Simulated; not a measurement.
# Fe2Si: pressure series

Base system: Fe2Si (space group P-3m1, No. 164; a = 3.9262 Å, c = 4.8341 Å; ferromagnetic; a cell from a computed database, its experimental status unchecked).

Cell and atoms are relaxed at each pressure.

All numbers come from PBE (PAW, without spin-orbit coupling), earlier PAW set.

```json
[
 {"case": "base", "lattice parameter a": "3.926 Å", "largest site moment": "2.56 μB"},
 {"case": "pressure −2 GPa", "lattice parameter a": "3.937 Å", "largest site moment": "2.57 μB"},
 {"case": "pressure −1 GPa", "lattice parameter a": "3.932 Å", "largest site moment": "2.57 μB"},
 {"case": "pressure 0.9 GPa", "lattice parameter a": "3.921 Å", "largest site moment": "2.56 μB"},
 {"case": "pressure 2.1 GPa", "lattice parameter a": "3.915 Å", "largest site moment": "2.55 μB"},
 {"case": "pressure 4.5 GPa", "lattice parameter a": "[?]", "largest site moment": "2.54 μB"},
 {"case": "pressure 9 GPa", "lattice parameter a": "3.882 Å", "largest site moment": "2.52 μB"},
 {"case": "pressure 15 GPa", "lattice parameter a": "3.855 Å", "largest site moment": "2.50 μB"},
 {"case": "pressure 22.5 GPa", "lattice parameter a": "3.826 Å", "largest site moment": "2.47 μB"},
 {"case": "pressure 30 GPa", "lattice parameter a": "3.799 Å", "largest site moment": "2.44 μB"}
]
```

**Question.** Fill in the withheld entries from the trend.

**Answer.** 
- pressure 4.5 GPa, lattice parameter a: 3.903 Å

The magnetic state is the one reached from the starting moments; the real material's order can differ, and small cells can't hold many antiferromagnetic ones. Load acts through the strain it causes; cell and atoms are relaxed under it. No phonon test of stability was made. Competing high-pressure phases were not computed.
